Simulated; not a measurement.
rock salt PbSe, (001) cell, strained to PbSe -2.0% (held in plane at the lattice of PbSe strained by -2 %): strain -1.98 and -1.98 % in plane, +0.43 % along the normal after relaxing.

```xyz
4
Lattice="4.3094 0.0000 0.0000 0.0000 4.3094 0.0000 0.0000 0.0000 6.2438" Properties=species:S:1:pos:R:3 pbc="T T T"
Pb     0.0000     0.0000     0.0000
Se     2.1547     2.1547     0.0000
Pb     2.1547     2.1547     3.1219
Se     0.0000     0.0000     3.1219
```

Methods: PBE (plane waves to 420 eV, PAW); r2SCAN (plane waves to 500 eV, PAW); PBE with spin-orbit coupling (plane waves to 420 eV, PAW); HSE06 (plane waves to 420 eV, PAW); HSE06 with spin-orbit coupling (plane waves to 420 eV, PAW). Geometries and values that name no level are of the first. Values not marked SOC have no spin–orbit coupling. Its k-point mesh 7×7×5, Fermi–Dirac width 0.01 eV. HSE06 ran on meshes of its own (5×5×3, 4×4×3); its edges and gaps are taken over the mesh and over extra points off it, mostly where PBE has its edges.

All levels ran on one geometry.

```json
[
 {"level": "PBE", "mesh": "7×7×5", "gap (eV)": "0.31", "valence edge over the mean potential (eV)": "3.17", "conduction edge (eV)": "3.48"},
 {"level": "r2SCAN", "mesh": "7×7×5", "gap (eV)": "0.59", "valence edge over the mean potential (eV)": "3.03", "conduction edge (eV)": "3.62"},
 {"level": "HSE06", "mesh": "5×5×3", "gap (eV)": "0.70", "valence edge over the mean potential (eV)": "2.91", "conduction edge (eV)": "3.61"},
 {"level": "PBE+SOC", "mesh": "7×7×5", "gap (eV)": "0.18", "valence edge over the mean potential (eV)": "2.99", "conduction edge (eV)": "3.17"},
 {"level": "HSE06+SOC", "mesh": "4×4×3", "gap (eV)": "0.14", "valence edge over the mean potential (eV)": "2.92", "conduction edge (eV)": "3.06"}
]
```
